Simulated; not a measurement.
A structure of MoSe2 on MoS2 (MoS2 trigonal-prismatic (1H); MoSe2 trigonal-prismatic (1H); layers strained to one cell) off equilibrium:

```yaml
crystal:
  lattice:
    - [11.37184, 0.00000, 0.00000]
    - [-5.68592, 9.84831, 0.00000]
    - [0.00000, 0.00000, 27.66000]
  atoms:
    - { symbol: S, position: [0.17949, 0.05128, 0.32538] }
    - { symbol: S, position: [0.25641, 0.35897, 0.32538] }
    - { symbol: S, position: [0.33333, 0.66667, 0.32538] }
    - { symbol: S, position: [0.41026, 0.97436, 0.32538] }
    - { symbol: S, position: [0.48718, 0.28205, 0.32538] }
    - { symbol: S, position: [0.56410, 0.58974, 0.32538] }
    - { symbol: S, position: [0.64103, 0.89744, 0.32538] }
    - { symbol: S, position: [0.71795, 0.20513, 0.32538] }
    - { symbol: S, position: [0.79487, 0.51282, 0.32538] }
    - { symbol: S, position: [0.87179, 0.82051, 0.32538] }
    - { symbol: S, position: [0.94872, 0.12820, 0.32538] }
    - { symbol: S, position: [0.02564, 0.43590, 0.32538] }
    - { symbol: S, position: [0.10256, 0.74359, 0.32538] }
    - { symbol: Mo, position: [0.12821, 0.17949, 0.38178] }
    - { symbol: Mo, position: [0.20513, 0.48718, 0.38178] }
    - { symbol: Mo, position: [0.28205, 0.79487, 0.38178] }
    - { symbol: Mo, position: [0.35897, 0.10256, 0.38178] }
    - { symbol: Mo, position: [0.43590, 0.41026, 0.38178] }
    - { symbol: Mo, position: [0.51282, 0.71795, 0.38178] }
    - { symbol: Mo, position: [0.58974, 0.02564, 0.38178] }
    - { symbol: Mo, position: [0.66667, 0.33333, 0.38178] }
    - { symbol: Mo, position: [0.74359, 0.64103, 0.38178] }
    - { symbol: Mo, position: [0.82051, 0.94872, 0.38178] }
    - { symbol: Mo, position: [0.89744, 0.25641, 0.38178] }
    - { symbol: Mo, position: [0.97436, 0.56410, 0.38178] }
    - { symbol: Mo, position: [0.05128, 0.87179, 0.38178] }
    - { symbol: S, position: [0.17949, 0.05128, 0.43818] }
    - { symbol: S, position: [0.25641, 0.35897, 0.43818] }
    - { symbol: S, position: [0.33333, 0.66667, 0.43818] }
    - { symbol: S, position: [0.41026, 0.97436, 0.43818] }
    - { symbol: S, position: [0.48718, 0.28205, 0.43818] }
    - { symbol: S, position: [0.56410, 0.58974, 0.43818] }
    - { symbol: S, position: [0.64103, 0.89744, 0.43818] }
    - { symbol: S, position: [0.71795, 0.20513, 0.43818] }
    - { symbol: S, position: [0.79487, 0.51282, 0.43818] }
    - { symbol: S, position: [0.87179, 0.82051, 0.43818] }
    - { symbol: S, position: [0.94872, 0.12820, 0.43818] }
    - { symbol: S, position: [0.02564, 0.43590, 0.43818] }
    - { symbol: S, position: [0.10256, 0.74359, 0.43818] }
    - { symbol: Se, position: [0.16667, 0.50000, 0.55387] }
    - { symbol: Se, position: [0.33333, 0.83333, 0.55387] }
    - { symbol: Se, position: [0.16667, 0.00000, 0.55387] }
    - { symbol: Se, position: [0.33333, 0.33333, 0.55387] }
    - { symbol: Se, position: [0.50000, 0.66667, 0.55387] }
    - { symbol: Se, position: [0.50000, 0.16667, 0.55387] }
    - { symbol: Se, position: [0.66667, 0.50000, 0.55387] }
    - { symbol: Se, position: [0.83333, 0.83333, 0.55387] }
    - { symbol: Se, position: [0.66667, 0.00000, 0.55387] }
    - { symbol: Se, position: [0.83333, 0.33333, 0.55387] }
    - { symbol: Se, position: [0.00000, 0.66667, 0.55387] }
    - { symbol: Se, position: [0.00000, 0.16667, 0.55387] }
    - { symbol: Mo, position: [0.16667, 0.66667, 0.61424] }
    - { symbol: Mo, position: [0.33333, 0.00000, 0.61424] }
    - { symbol: Mo, position: [0.16667, 0.16667, 0.61424] }
    - { symbol: Mo, position: [0.33333, 0.50000, 0.61424] }
    - { symbol: Mo, position: [0.50000, 0.83333, 0.61424] }
    - { symbol: Mo, position: [0.50000, 0.33333, 0.61424] }
    - { symbol: Mo, position: [0.66667, 0.66667, 0.61424] }
    - { symbol: Mo, position: [0.83333, 0.00000, 0.61424] }
    - { symbol: Mo, position: [0.66667, 0.16667, 0.61424] }
    - { symbol: Mo, position: [0.83333, 0.50000, 0.61424] }
    - { symbol: Mo, position: [0.00000, 0.83333, 0.61424] }
    - { symbol: Mo, position: [0.00000, 0.33333, 0.61424] }
    - { symbol: Se, position: [0.16667, 0.50000, 0.67462] }
    - { symbol: Se, position: [0.33333, 0.83333, 0.67462] }
    - { symbol: Se, position: [0.16667, 0.00000, 0.67462] }
    - { symbol: Se, position: [0.33333, 0.33333, 0.67462] }
    - { symbol: Se, position: [0.50000, 0.66667, 0.67462] }
    - { symbol: Se, position: [0.50000, 0.16667, 0.67462] }
    - { symbol: Se, position: [0.66667, 0.50000, 0.67462] }
    - { symbol: Se, position: [0.83333, 0.83333, 0.67462] }
    - { symbol: Se, position: [0.66667, 0.00000, 0.67462] }
    - { symbol: Se, position: [0.83333, 0.33333, 0.67462] }
    - { symbol: Se, position: [0.00000, 0.66667, 0.67462] }
    - { symbol: Se, position: [0.00000, 0.16667, 0.67462] }
```

Calculation: PBE+D3(BJ) (plane waves to 420 eV, PAW). Spin–orbit coupling is left out; the runs are not spin-polarised. Its k-point mesh 3×3×1, Fermi–Dirac width 0.01 eV. A dipole correction is on.

What forces act on the atoms (eV/Å, in the order given)?


```json
[
 {"atom": "S1", "Fx": "-0.003", "Fy": "-0.001", "Fz": "-0.143"},
 {"atom": "S2", "Fx": "-0.002", "Fy": "-0.006", "Fz": "-0.135"},
 {"atom": "S3", "Fx": "0.000", "Fy": "0.000", "Fz": "-0.127"},
 {"atom": "S4", "Fx": "0.000", "Fy": "0.001", "Fz": "-0.133"},
 {"atom": "S5", "Fx": "-0.001", "Fy": "-0.003", "Fz": "-0.136"},
 {"atom": "S6", "Fx": "0.001", "Fy": "-0.001", "Fz": "-0.133"},
 {"atom": "S7", "Fx": "0.006", "Fy": "0.002", "Fz": "-0.135"},
 {"atom": "S8", "Fx": "0.003", "Fy": "0.001", "Fz": "-0.136"},
 {"atom": "S9", "Fx": "-0.002", "Fy": "0.002", "Fz": "-0.136"},
 {"atom": "S10", "Fx": "0.000", "Fy": "0.003", "Fz": "-0.143"},
 {"atom": "S11", "Fx": "0.003", "Fy": "-0.002", "Fz": "-0.143"},
 {"atom": "S12", "Fx": "-0.001", "Fy": "0.000", "Fz": "-0.133"},
 {"atom": "S13", "Fx": "-0.004", "Fy": "0.004", "Fz": "-0.135"},
 {"atom": "Mo14", "Fx": "-0.014", "Fy": "0.002", "Fz": "0.023"},
 {"atom": "Mo15", "Fx": "-0.014", "Fy": "-0.001", "Fz": "0.014"},
 {"atom": "Mo16", "Fx": "0.006", "Fy": "0.012", "Fz": "0.014"},
 {"atom": "Mo17", "Fx": "-0.003", "Fy": "0.014", "Fz": "0.038"},
 {"atom": "Mo18", "Fx": "-0.008", "Fy": "-0.001", "Fz": "0.037"},
 {"atom": "Mo19", "Fx": "0.007", "Fy": "-0.011", "Fz": "0.014"},
 {"atom": "Mo20", "Fx": "0.005", "Fy": "-0.007", "Fz": "0.037"},
 {"atom": "Mo21", "Fx": "0.000", "Fy": "0.000", "Fz": "0.061"},
 {"atom": "Mo22", "Fx": "0.014", "Fy": "-0.004", "Fz": "0.038"},
 {"atom": "Mo23", "Fx": "0.006", "Fy": "-0.013", "Fz": "0.023"},
 {"atom": "Mo24", "Fx": "-0.010", "Fy": "-0.010", "Fz": "0.038"},
 {"atom": "Mo25", "Fx": "0.003", "Fy": "0.008", "Fz": "0.037"},
 {"atom": "Mo26", "Fx": "0.008", "Fy": "0.011", "Fz": "0.023"},
 {"atom": "S27", "Fx": "-0.018", "Fy": "0.089", "Fz": "-0.098"},
 {"atom": "S28", "Fx": "-0.091", "Fy": "0.041", "Fz": "0.067"},
 {"atom": "S29", "Fx": "0.000", "Fy": "0.000", "Fz": "0.190"},
 {"atom": "S30", "Fx": "0.007", "Fy": "0.030", "Fz": "0.137"},
 {"atom": "S31", "Fx": "-0.032", "Fy": "0.054", "Fz": "0.147"},
 {"atom": "S32", "Fx": "0.022", "Fy": "-0.021", "Fz": "0.137"},
 {"atom": "S33", "Fx": "0.010", "Fy": "-0.099", "Fz": "0.067"},
 {"atom": "S34", "Fx": "-0.030", "Fy": "-0.055", "Fz": "0.147"},
 {"atom": "S35", "Fx": "0.063", "Fy": "0.001", "Fz": "0.147"},
 {"atom": "S36", "Fx": "0.086", "Fy": "-0.029", "Fz": "-0.098"},
 {"atom": "S37", "Fx": "-0.068", "Fy": "-0.060", "Fz": "-0.098"},
 {"atom": "S38", "Fx": "-0.030", "Fy": "-0.009", "Fz": "0.137"},
 {"atom": "S39", "Fx": "0.081", "Fy": "0.058", "Fz": "0.067"},
 {"atom": "Se40", "Fx": "0.041", "Fy": "0.011", "Fz": "-0.079"},
 {"atom": "Se41", "Fx": "-0.011", "Fy": "-0.041", "Fz": "-0.079"},
 {"atom": "Se42", "Fx": "0.036", "Fy": "-0.083", "Fz": "0.126"},
 {"atom": "Se43", "Fx": "0.099", "Fy": "-0.011", "Fz": "-0.016"},
 {"atom": "Se44", "Fx": "-0.030", "Fy": "0.030", "Fz": "-0.079"},
 {"atom": "Se45", "Fx": "0.039", "Fy": "-0.019", "Fz": "-0.085"},
 {"atom": "Se46", "Fx": "-0.036", "Fy": "-0.024", "Fz": "-0.085"},
 {"atom": "Se47", "Fx": "-0.090", "Fy": "0.011", "Fz": "0.126"},
 {"atom": "Se48", "Fx": "-0.040", "Fy": "0.092", "Fz": "-0.016"},
 {"atom": "Se49", "Fx": "-0.003", "Fy": "0.043", "Fz": "-0.085"},
 {"atom": "Se50", "Fx": "-0.060", "Fy": "-0.080", "Fz": "-0.016"},
 {"atom": "Se51", "Fx": "0.054", "Fy": "0.072", "Fz": "0.126"},
 {"atom": "Mo52", "Fx": "0.000", "Fy": "-0.004", "Fz": "-0.043"},
 {"atom": "Mo53", "Fx": "0.011", "Fy": "-0.013", "Fz": "-0.022"},
 {"atom": "Mo54", "Fx": "0.012", "Fy": "0.000", "Fz": "-0.018"},
 {"atom": "Mo55", "Fx": "0.004", "Fy": "0.002", "Fz": "-0.043"},
 {"atom": "Mo56", "Fx": "-0.003", "Fy": "0.002", "Fz": "-0.043"},
 {"atom": "Mo57", "Fx": "0.005", "Fy": "-0.008", "Fz": "-0.009"},
 {"atom": "Mo58", "Fx": "-0.016", "Fy": "-0.003", "Fz": "-0.022"},
 {"atom": "Mo59", "Fx": "-0.006", "Fy": "0.011", "Fz": "-0.018"},
 {"atom": "Mo60", "Fx": "0.004", "Fy": "0.008", "Fz": "-0.009"},
 {"atom": "Mo61", "Fx": "-0.009", "Fy": "0.000", "Fz": "-0.009"},
 {"atom": "Mo62", "Fx": "-0.006", "Fy": "-0.010", "Fz": "-0.018"},
 {"atom": "Mo63", "Fx": "0.006", "Fy": "0.016", "Fz": "-0.022"},
 {"atom": "Se64", "Fx": "-0.001", "Fy": "-0.002", "Fz": "0.072"},
 {"atom": "Se65", "Fx": "-0.001", "Fy": "0.002", "Fz": "0.072"},
 {"atom": "Se66", "Fx": "-0.003", "Fy": "0.000", "Fz": "0.076"},
 {"atom": "Se67", "Fx": "-0.002", "Fy": "-0.005", "Fz": "0.071"},
 {"atom": "Se68", "Fx": "0.002", "Fy": "0.000", "Fz": "0.072"},
 {"atom": "Se69", "Fx": "-0.001", "Fy": "-0.001", "Fz": "0.068"},
 {"atom": "Se70", "Fx": "-0.001", "Fy": "0.001", "Fz": "0.068"},
 {"atom": "Se71", "Fx": "0.001", "Fy": "0.003", "Fz": "0.076"},
 {"atom": "Se72", "Fx": "0.006", "Fy": "0.001", "Fz": "0.071"},
 {"atom": "Se73", "Fx": "0.002", "Fy": "0.000", "Fz": "0.068"},
 {"atom": "Se74", "Fx": "-0.003", "Fy": "0.005", "Fz": "0.071"},
 {"atom": "Se75", "Fx": "0.002", "Fy": "-0.003", "Fz": "0.076"}
]
```
